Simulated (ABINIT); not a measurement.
ABINIT run on Al2Pd (Fm-3m, 3 atoms in the cell): self-consistent single point

Method of the run: PBEsol, PAW (JTH v2.0 PBE PAW, files made for PBE) (plane waves; ABINIT).

Input:

```
# Al2Pd, JTH v2.0 PBE PAW
pp_dirpath "./"
pseudos "Al.GGA_PBE-JTH.xml, Pd.GGA_PBE-JTH.xml"
acell 7.8825624266 7.8825624266 7.8825624266
rprim
         0.0000000000    0.7071067812    0.7071067812
         0.7071067812   -0.0000000000    0.7071067812
         0.7071067812    0.7071067812   -0.0000000000
natom 3
ntypat 2
znucl 13 46
typat 1 1 2
xcart
         1.4747675000    1.4747675000    1.4747675000
         4.4243025000    4.4243025000    4.4243025000
         0.0000000000    0.0000000000    0.0000000000
      Angstrom
ecut 24
pawecutdg 48
pawxcdev 0
ixc -116133
occopt 7
tsmear 0.136 eV
nband 17
kptopt 1
ngkpt 7 7 7
nshiftk 1
shiftk 0 0 0
nstep 60
tolvrs 1.0e-11
prtwf 0
prtden 0
enunit 1
```

The program printed (abridged):

```
 Symmetries : space group Fm -3 m (#225); Bravais cF (face-center cubic)

 -outvars: echo values of preprocessed input variables --------
            acell      7.8825624266E+00  7.8825624266E+00  7.8825624266E+00 Bohr
             ecut      2.40000000E+01 Hartree
           enunit           1
              ixc     -116133
         kptrlatt        7    0    0      0    7    0      0    0    7
          kptrlen      5.51779370E+01
            natom           3
            nband          17
            ngfft          36      36      36
          ngfftdg          50      50      50
             nkpt          20
            nstep          60
             nsym          48
           ntypat           2
           occopt           7
        pawecutdg      4.80000000E+01 Hartree
         pawxcdev           0
            rprim      0.0000000000E+00  7.0710678120E-01  7.0710678120E-01
                       7.0710678120E-01 -0.0000000000E+00  7.0710678120E-01
                       7.0710678120E-01  7.0710678120E-01 -0.0000000000E+00
          spgroup         225
           tolvrs      1.00000000E-11
           tsmear      4.99790825E-03 Hartree
            typat      1  1  2
           useylm           1
             xred      2.5000000000E-01  2.5000000000E-01  2.5000000000E-01
                       7.5000000000E-01  7.5000000000E-01  7.5000000000E-01
                       0.0000000000E+00  0.0000000000E+00  0.0000000000E+00
            znucl       13.00000   46.00000

== DATASET  1 ==================================================================

 Real(R)+Recip(G) space primitive vectors, cartesian coordinates (Bohr,Bohr^-1):
 R(1)=  0.0000000  5.5738133  5.5738133  G(1)= -0.0897052  0.0897052  0.0897052
 R(2)=  5.5738133  0.0000000  5.5738133  G(2)=  0.0897052 -0.0897052  0.0897052
 R(3)=  5.5738133  5.5738133  0.0000000  G(3)=  0.0897052  0.0897052 -0.0897052
 Unit cell volume ucvol=  3.4632772E+02 bohr^3
 Angles (23,13,12)=  6.00000000E+01  6.00000000E+01  6.00000000E+01 degrees

 Coarse grid specifications (used for wave-functions):

 getcut: wavevector=  0.0000  0.0000  0.0000  ngfft=  36  36  36
         ecut(hartree)=     24.000   => boxcut(ratio)=   2.07092

 Fine grid specifications (used for densities):

 getcut: wavevector=  0.0000  0.0000  0.0000  ngfft=  50  50  50
         ecut(hartree)=     48.000   => boxcut(ratio)=   2.03465

   9.17568481E+02                                ecore*ucvol(ha*bohr**3)

_setup2: Arith. and geom. avg. npw (full set) are    1944.778    1944.752

--- !BeginCycle
solver: {iscf: 17, nstep: 60, nline: 4, wfoptalg: 10, }
tolerances: {tolvrs: 1.00E-11, }
...

     iter   Etot(hartree)      deltaE(h)  residm     nres2
 ETOT  1  -127.04639683855    -1.270E+02 5.750E+01 1.026E+02
 ETOT  2  -133.35257694433    -6.306E+00 6.593E-02 8.708E+01
 ETOT  3  -133.07327169498     2.793E-01 7.906E-02 1.230E+01
 ETOT  4  -133.08941841536    -1.615E-02 3.147E-02 7.147E+00
 ETOT  5  -133.07434609388     1.507E-02 3.304E-03 2.017E+00
 ETOT  6  -133.06971782301     4.628E-03 1.405E-03 2.961E-01
   [... 21 lines left out ...]
 ETOT 28  -133.06998318720    -2.423E-10 2.137E-05 4.417E-08
 ETOT 29  -133.06998318717     3.152E-11 2.212E-05 8.741E-10
 ETOT 30  -133.06998318717    -2.188E-12 1.355E-05 1.119E-10
 ETOT 31  -133.06998318718    -2.899E-12 1.422E-05 1.016E-10
 ETOT 32  -133.06998318718     2.274E-13 8.519E-06 3.617E-12

 At SCF step   32       nres2   =  3.62E-12 < tolvrs=  1.00E-11 =>converged.

 Cartesian components of stress tensor (hartree/bohr^3)
  sigma(1 1)=  1.05112385E-05  sigma(3 2)=  0.00000000E+00
  sigma(2 2)=  1.05112385E-05  sigma(3 1)=  0.00000000E+00
  sigma(3 3)=  1.05112385E-05  sigma(2 1)=  0.00000000E+00

 ----iterations are completed or convergence reached----

 reduced coordinates (array xred) for    3 atoms
       0.250000000000      0.250000000000      0.250000000000
       0.750000000000      0.750000000000      0.750000000000
       0.000000000000      0.000000000000      0.000000000000
 cartesian forces (eV/Angstrom) at end:
    1     -0.00000000000000    -0.00000000000000    -0.00000000000000
    2     -0.00000000000000    -0.00000000000000    -0.00000000000000
    3     -0.00000000000000    -0.00000000000000    -0.00000000000000
 frms,max,avg= 0.0000000E+00 0.0000000E+00   0.000E+00  0.000E+00  0.000E+00 e/A
 length scales=  7.882562426600  7.882562426600  7.882562426600 bohr
              =  4.171272381445  4.171272381445  4.171272381445 angstroms
 Fermi (or HOMO) energy (eV) =   8.61025   Average Vxc (eV)= -10.32023
 Eigenvalues (   eV  ) for nkpt=  20  k points:
 kpt#   1, nband= 17, wtk=  0.00292, kpt=  0.0000  0.0000  0.0000 (reduced coord)
 -76.62224  -42.37638  -42.37638  -42.37638   -0.93004    3.82366    3.82366    3.82366
   4.94380    4.94380   11.85466   12.71034   12.71034   12.71034   13.20419   13.20419
  13.20419
 prteigrs : prtvol=0 or 1, do not print more k-points.

--- !EnergyTerms
comment             : Components of total free energy in Hartree
kinetic             :  1.43462141492293E+01
hartree             :  3.35916191779710E+01
xc                  : -6.38734327395313E+00
Ewald energy        : -7.89789719256634E+01
psp_core            :  2.64942254883607E+00
local_psp           : -9.01303496148628E+01
spherical_terms     : -8.15968604866625E+00
internal            : -1.33069094987109E+02
'-kT*entropy'       : -8.89251365390203E-04
total_energy        : -1.33069984238475E+02
total_energy_eV     : -3.62101842135728E+03
...

-Cartesian components of stress tensor (GPa)         [Pressure= -3.0925E-01 GPa]
- sigma(1 1)=  3.09251263E-01  sigma(3 2)=  0.00000000E+00
- sigma(2 2)=  3.09251263E-01  sigma(3 1)=  0.00000000E+00
- sigma(3 3)=  3.09251263E-01  sigma(2 1)=  0.00000000E+00

 Calculation completed.
```

The run converged in 32 iterations.

The starting cell comes from a database of computed structures (which also holds hypothetical and non-ambient phases and stackings), without a prior relaxation at this level. Spin polarisation is off. The potentials were made for another functional than the one used.
